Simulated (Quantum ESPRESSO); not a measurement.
# Input and output of a self-consistent single point for AgIO3 (Pnma, 20 atoms in the cell) (Quantum ESPRESSO)

Method: LDA (PZ), GBRV 1.5 ultrasoft (LDA) pseudopotentials (plane waves; Quantum ESPRESSO).

Input as run:

```fortran
&CONTROL
  calculation = 'scf'
  prefix = 'run'
  outdir = './work'
  pseudo_dir = './'
  verbosity = 'high'
  tprnfor = .true.
  tstress = .true.
/
&SYSTEM
  ibrav = 0
  celldm(1) = 12.5587796736
  nat = 20
  ntyp = 3
  ecutwfc = 40
  ecutrho = 320
  occupations = 'fixed'
  nbnd = 90
/
&ELECTRONS
  conv_thr = 1.0e-11
/
ATOMIC_SPECIES
Ag   107.8682  ag_lda_v1.4.uspp.F.UPF
I    126.9045  i_lda_v1.uspp.F.UPF
O     15.9990  o_lda_v1.2.uspp.F.UPF
CELL_PARAMETERS {alat}
   1.0000000000     0.0000000000     0.0000000000
   0.0000000000     1.2707355902     0.0000000000
   0.0000000000     0.0000000000     0.8900421618
ATOMIC_POSITIONS {crystal}
Ag    0.5000000000    0.0000000000    0.0000000000
Ag    0.0000000000    0.0000000000    0.5000000000
Ag    0.0000000000    0.5000000000    0.5000000000
Ag    0.5000000000    0.5000000000    0.0000000000
I     0.0182000000    0.2500000000    0.0121400000
I     0.9818000000    0.7500000000    0.9878600000
I     0.4818000000    0.7500000000    0.5121400000
I     0.5182000000    0.2500000000    0.4878600000
O     0.1667200000    0.0855100000    0.1329200000
O     0.8332800000    0.9144900000    0.8670800000
O     0.3332800000    0.9144900000    0.6329200000
O     0.6667200000    0.0855100000    0.3670800000
O     0.6667200000    0.4144900000    0.3670800000
O     0.3332800000    0.5855100000    0.6329200000
O     0.8332800000    0.5855100000    0.8670800000
O     0.1667200000    0.4144900000    0.1329200000
O     0.3982700000    0.7500000000    0.2150000000
O     0.6017300000    0.2500000000    0.7850000000
O     0.1017300000    0.2500000000    0.7150000000
O     0.8982700000    0.7500000000    0.2850000000
K_POINTS {automatic}
3 2 3  0 0 0
```

Log, with long lists cut:

```
     Message from routine setup:
     using ibrav=0 with symmetry is DISCOURAGED, use correct ibrav instead
     G-vector sticks info
     --------------------
     sticks:   dense  smooth     PW     G-vecs:    dense   smooth      PW
     Sum        5097    2551    711               216463    76587   11141

     bravais-lattice index     =            0
     lattice parameter (alat)  =      12.5588  a.u.
     unit-cell volume          =    2240.3099 (a.u.)^3
     number of atoms/cell      =           20
     number of atomic types    =            3
     number of electrons       =       176.00
     number of Kohn-Sham states=           90
     kinetic-energy cutoff     =      40.0000  Ry
     charge density cutoff     =     320.0000  Ry
     scf convergence threshold =      1.0E-11
     mixing beta               =       0.7000
     number of iterations used =            8  plain     mixing
     Exchange-correlation= SLA  PZ   NOGX NOGC
                           (   1   1   0   0   0   0   0)

     crystal axes: (cart. coord. in units of alat)
               a(1) = (   1.000000   0.000000   0.000000 )
               a(2) = (   0.000000   1.270736   0.000000 )
               a(3) = (   0.000000   0.000000   0.890042 )

     reciprocal axes: (cart. coord. in units 2 pi/alat)
               b(1) = (  1.000000  0.000000  0.000000 )
               b(2) = (  0.000000  0.786946  0.000000 )
               b(3) = (  0.000000  0.000000  1.123542 )

     ./ag_lda_v1.4.uspp.F.UPF
     Pseudo is Ultrasoft + core correction, Zval = 19.0
     Using radial grid of  887 points,  6 beta functions with:
     Q(r) pseudized with  6 coefficients,  rinner =    1.300   1.300   1.300
                                                       1.300   1.300

     ./i_lda_v1.uspp.F.UPF
     Pseudo is Ultrasoft + core correction, Zval =  7.0
     Using radial grid of  893 points,  6 beta functions with:
   [... lines left out ...]
        17        O      tau(  17) = (  0.3982700  0.7500000  0.2150000  )
        18        O      tau(  18) = (  0.6017300  0.2500000  0.7850000  )
        19        O      tau(  19) = (  0.1017300  0.2500000  0.7150000  )
        20        O      tau(  20) = (  0.8982700  0.7500000  0.2850000  )

     number of k points=     8
                       cart. coord. in units 2pi/alat
        k(    1) = (   0.0000000   0.0000000   0.0000000), wk =   0.1111111
        k(    2) = (   0.0000000   0.0000000   0.3745141), wk =   0.2222222
        k(    3) = (   0.0000000  -0.3934729   0.0000000), wk =   0.1111111
        k(    4) = (   0.0000000  -0.3934729   0.3745141), wk =   0.2222222
        k(    5) = (   0.3333333   0.0000000   0.0000000), wk =   0.2222222
        k(    6) = (   0.3333333   0.0000000   0.3745141), wk =   0.4444444
        k(    7) = (   0.3333333  -0.3934729   0.0000000), wk =   0.2222222
        k(    8) = (   0.3333333  -0.3934729   0.3745141), wk =   0.4444444

     Dense  grid:   216463 G-vectors     FFT dimensions: (  72,  96,  64)

     Smooth grid:    76587 G-vectors     FFT dimensions: (  54,  72,  48)

     Initial potential from superposition of free atoms

     starting charge     173.9995, renormalised to     176.0000
     Self-consistent Calculation

     iteration #  1     ecut=    40.00 Ry     beta= 0.70
     Davidson diagonalization with overlap

---- Real-time Memory Report at c_bands before calling an iterative solver
           741 MiB given to the printing process from OS
           263 MiB allocation reported by mallinfo(arena+hblkhd)
------------------
     ethr =  1.00E-02,  avg # of iterations =  2.0

     total energy              =   -1824.22611684 Ry
     estimated scf accuracy    <       6.24283747 Ry

     iteration #  2     ecut=    40.00 Ry     beta= 0.70
     Davidson diagonalization with overlap

---- Real-time Memory Report at c_bands before calling an iterative solver
           913 MiB given to the printing process from OS
           289 MiB allocation reported by mallinfo(arena+hblkhd)
------------------
     ethr =  3.55E-03,  avg # of iterations =  4.0

     total energy              =   -1825.40534311 Ry
     estimated scf accuracy    <      12.15631810 Ry

     iteration #  3     ecut=    40.00 Ry     beta= 0.70
   [... lines left out ...]
------------------
     ethr =  3.55E-03,  avg # of iterations =  3.0

     total energy              =   -1827.46682190 Ry
     estimated scf accuracy    <       0.06796981 Ry

   [... 11 blocks of this kind left out ...]

     iteration # 15     ecut=    40.00 Ry     beta= 0.70
     Davidson diagonalization with overlap

---- Real-time Memory Report at c_bands before calling an iterative solver
           952 MiB given to the printing process from OS
           331 MiB allocation reported by mallinfo(arena+hblkhd)
------------------
     ethr =  1.00E-13,  avg # of iterations =  1.6

     total energy              =   -1827.52355758 Ry
     estimated scf accuracy    <          1.6E-11 Ry

     iteration # 16     ecut=    40.00 Ry     beta= 0.70
     Davidson diagonalization with overlap

---- Real-time Memory Report at c_bands before calling an iterative solver
           952 MiB given to the printing process from OS
           331 MiB allocation reported by mallinfo(arena+hblkhd)
------------------
     ethr =  1.00E-13,  avg # of iterations =  2.0
     End of self-consistent calculation

          k = 0.0000 0.0000 0.0000 (  9587 PWs)   bands (ev):

   -82.6984 -82.6984 -82.6984 -82.6984 -46.3147 -46.3147 -46.3142 -46.3142
   -46.2796 -46.2796 -46.2796 -46.2795 -46.2714 -46.2713 -46.2712 -46.2712
   -14.3308 -14.1125 -14.1042 -13.9792 -11.6750 -11.6282 -11.5637 -11.5287
   -11.4767 -11.4506 -11.3614 -11.3565  -5.7520  -5.3492  -5.0216  -4.8848
    -0.3856   0.0336   0.0803   0.1351   0.1713   0.2014   0.2111   0.2134
     0.3509   0.6250   0.8852   1.3380   2.1324   2.4979   2.6150   2.7368
     2.7472   2.9221   3.0089   3.0258   3.0846   3.1205   3.3216   3.3649
     3.6553   3.7197   3.8031   3.8708   3.9386   3.9440   4.0386   4.0419
     4.4241   4.5673   4.5707   4.6349   4.6694   4.6697   4.7237   4.7410
     4.7651   4.7684   4.7791   4.7908   4.8271   4.9223   5.0397   5.0851
     5.3222   5.3973   5.5355   5.6147   5.9498   6.1171   6.2204   6.4028
     8.5615   8.6180

     occupation numbers
     1.0000   1.0000   1.0000   1.0000   1.0000   1.0000   1.0000   1.0000
     1.0000   1.0000   1.0000   1.0000   1.0000   1.0000   1.0000   1.0000
     1.0000   1.0000   1.0000   1.0000   1.0000   1.0000   1.0000   1.0000
     1.0000   1.0000   1.0000   1.0000   1.0000   1.0000   1.0000   1.0000
     1.0000   1.0000   1.0000   1.0000   1.0000   1.0000   1.0000   1.0000
     1.0000   1.0000   1.0000   1.0000   1.0000   1.0000   1.0000   1.0000
     1.0000   1.0000   1.0000   1.0000   1.0000   1.0000   1.0000   1.0000
     1.0000   1.0000   1.0000   1.0000   1.0000   1.0000   1.0000   1.0000
     1.0000   1.0000   1.0000   1.0000   1.0000   1.0000   1.0000   1.0000
     1.0000   1.0000   1.0000   1.0000   1.0000   1.0000   1.0000   1.0000
     1.0000   1.0000   1.0000   1.0000   1.0000   1.0000   1.0000   1.0000
     0.0000   0.0000

          k = 0.0000 0.0000 0.3745 (  9566 PWs)   bands (ev):

   -82.6984 -82.6984 -82.6984 -82.6984 -46.3147 -46.3146 -46.3141 -46.3140
   -46.2797 -46.2797 -46.2796 -46.2796 -46.2714 -46.2713 -46.2711 -46.2711
   -14.2664 -14.1562 -14.0682 -14.0057 -11.6349 -11.6215 -11.5718 -11.5604
   [... lines left out ...]
     highest occupied, lowest unoccupied level (ev):     6.4028    8.2712
!    total energy              =   -1827.52355758 Ry
   [... lines left out ...]
     atom    8 type  2   force =     0.01359709   -0.00000000    0.01186565
     atom    9 type  3   force =     0.00007822    0.00138830   -0.00182124
     atom   10 type  3   force =    -0.00007822   -0.00138830    0.00182124
     atom   11 type  3   force =    -0.00007822   -0.00138830   -0.00182124
     atom   12 type  3   force =     0.00007822    0.00138830    0.00182124
     atom   13 type  3   force =     0.00007822   -0.00138830    0.00182124
     atom   14 type  3   force =    -0.00007822    0.00138830   -0.00182124
     atom   15 type  3   force =    -0.00007822    0.00138830    0.00182124
     atom   16 type  3   force =     0.00007822   -0.00138830   -0.00182124
     atom   17 type  3   force =     0.00607227   -0.00000000    0.01111378
     atom   18 type  3   force =    -0.00607227    0.00000000   -0.01111378
     atom   19 type  3   force =    -0.00607227    0.00000000    0.01111378
     atom   20 type  3   force =     0.00607227    0.00000000   -0.01111378

     Total force =     0.044567     Total SCF correction =     0.000003

          total   stress  (Ry/bohr**3)                   (kbar)     P=      -77.08
  -0.00051996   0.00000000   0.00000000          -76.49        0.00        0.00
   0.00000000  -0.00050038   0.00000000            0.00      -73.61        0.00
   0.00000000   0.00000000  -0.00055165            0.00        0.00      -81.15

   JOB DONE.
```

The run converged in 16 iterations.

The starting cell comes from a database of computed structures (which also holds hypothetical and non-ambient phases and stackings), without a prior relaxation at this level. Spin-orbit coupling is off. With a pressure of about -8 GPa the cell is away from its equilibrium volume at this level.

Cost on one core of a shared machine: roughly 7 min.
